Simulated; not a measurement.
# BeS: x(Ca) = 0.5, 8 atoms, P-4m2

Start from BeS in the zinc blende structure (space group F-43m, No. 216; a = 4.838 Å).

The other end (x = 1) is CaS in the zinc blende structure (space group F-43m, No. 216; a hypothetical phase, not in the database extracts checked): 30.20 Å³/atom, gap 3.59 eV; this end may not be an ambient phase.

Modification: Ca replaces 50.0 % of the Be, ordered in a cell of 8 atoms (starting symmetry P-4m2) and fully relaxed.

The values are results of PBEsol (PAW; 420 eV plane waves; no spin-orbit coupling), not measurements. Γ-centred 9×9×3 mesh, Fermi–Dirac width 0.05 eV, for the changed cell.

```csv
quantity,base,changed,shift
volume per atom,14.15 Å³,20.89 Å³,+6.731 Å³
density,2.41 g/cm³,2.25 g/cm³,-0.16 g/cm³
shortest interatomic distance,209.5 pm,218.1 pm,+8.6 pm
band gap,2.91 eV,2.14 eV,-0.77 eV
"gap character (in this cell's own zone, which can be folded)",–,direct at Γ,–
electron mass,"0.80 mₑ along k, 0.28 mₑ across (at X)","0.61 mₑ along c, 0.50 mₑ across (at Γ)",–
"valence-band top at Γ (three highest levels, from the VBM)","0.00, 0.00, 0.00 eV","0.00, 0.00, -0.49 eV",–
mixing energy (against an end that may be hypothetical),–,+171 meV/atom,–
deviation of the volume from the linear (Vegard-type) interpolation,–,-5.8 %,–
"bowing parameter b of this ordering, from Eg = [1−x] Eg[0] + x Eg[1] − b x [1−x]",–,4.4 eV,–
mean first-shell distances,–,"Be–S 2.181 Å (end compound 2.095 Å), Ca–S 2.636 Å (end compound 2.697 Å)",–
```

Each cell is one ordered arrangement of few atoms, which overstates ordering effects compared with a random alloy. Effective masses come from finite differences of ±0.01 Å⁻¹. Along k means along the line from Γ to the band edge. Whether these cells are dynamically stable was not tested. k-point labels follow each cell's own Brillouin zone.
